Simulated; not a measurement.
**Amorphous Ge₂₈Se₂₈B₃**

A CHGNet melt-quench gave the starting glass, which DFT then relaxed. The hot cell started wider than the set density and was brought back towards it in steps. It is the lowest in DFT energy of 3 quenches. It is a model cell: composition and starting density were chosen by hand, and all elements were melted together. The geometry includes D3(BJ) dispersion.

Method: PBE-D3(BJ), scalar-relativistic without spin-orbit coupling, PAW (unnamed code default set, large-core Se) (plane waves to 420 eV). Geometry, pressure, stress and energy are those of the PBE run. Its sampling: a 2×2×2 Γ-centred mesh; Fermi-Dirac width 0.05 eV; collinear spin, started from a total moment of 1 μB (the moments died out). The cell has an odd number of electrons, so without a moment its levels at the Fermi energy have to be partly filled. A closed spacing in one fast-quenched cell at PBE doesn't show the material to be a metal.

- Number of atoms in the cell = 59
- Density (volume relaxed, with D3(BJ)) = 4.88 g/cm³
- Volume per atom = 24.69 Å^3
- Pressure on a 2×2×2 Γ-centred mesh = 0.13 GPa
- Largest force and stress component on that mesh (the relaxation ran on one k-point at (1/4, 1/4, 1/4)) = 0.16 eV/Å and 0.2 GPa
- Gap on a 2×2×2 Γ-centred mesh (PBE) = none (the odd electron half fills one band, which spreads over 0.17 eV on this mesh)
- Net moment = 0.00 μB

Bonds are counted up to Ge-Ge 2.85 Å, Ge-Se 2.86 Å, Ge-B 2.45 Å, Se-Se 2.76 Å, Se-B 2.45 Å, B-B 2.02 Å.

| Quantity | Value |
|---|---|
| Mean coordination of Ge | 3.39 (2 with 2, 13 with 3, 13 with 4) |
| Mean coordination of Se | 2.68 (10 with 2, 17 with 3, 1 with 4) |
| Mean coordination of B | 4.00 (3 with 4) |
| Mean Ge-Se bond | 2.579 Å (spread 0.099 Å, 67 counted) |
| Mean Ge-Ge bond | 2.632 Å (spread 0.095 Å, 12 counted) |

Its density started from a set value of 4.88 g/cm³. The simulated quench (nominally 180 K/ps over its main leg) is rapid and tends to freeze in more defects than a deposited or slowly cooled glass has. Values belong to this one cell and scatter from quench to quench. Volume and shape were free in the relaxation. On a 2×2×2 Γ-centred mesh force components of up to 0.16 eV/Å stay, since the relaxation ran on one k-point at (1/4, 1/4, 1/4).
